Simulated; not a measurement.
Mo, response to strain

Start from Mo in the bcc (W type) structure (space group Im-3m, No. 229; a = 3.161 Å; relaxed with 0.1 eV smearing). Axes: x, y, z lie along the cube axes.

Strains are applied to the cell and any free atomic positions relax.

Calculations: PBE, without spin-orbit coupling, earlier PAW set.

Candidates:
(a) tensor shear ε_xz = −0.94 %
(b) tensor shear ε_xy = −2.69 %
(c) isotropic strain −2.32 %
(d) strain tensor (xx, yy, zz, yz, xz, xy) = (+1.61, +1.82, +0.17, −0.36, +1.43, +1.40) %

Notes on the quantities. energy relative to the base: free energy F.

### Question
Order them by energy relative to the base, lowest first.

### Answer
(a) tensor shear ε_xz = −0.94 % (+1.7 meV/atom), (b) tensor shear ε_xy = −2.69 % (+14 meV/atom), (d) strain tensor (xx, yy, zz, yz, xz, xy) = (+1.61, +1.82, +0.17, −0.36, +1.43, +1.40) % (+25 meV/atom), (c) isotropic strain −2.32 % (+67 meV/atom)

Whether these cells are dynamically stable was not tested. All final runs are without spin polarisation.
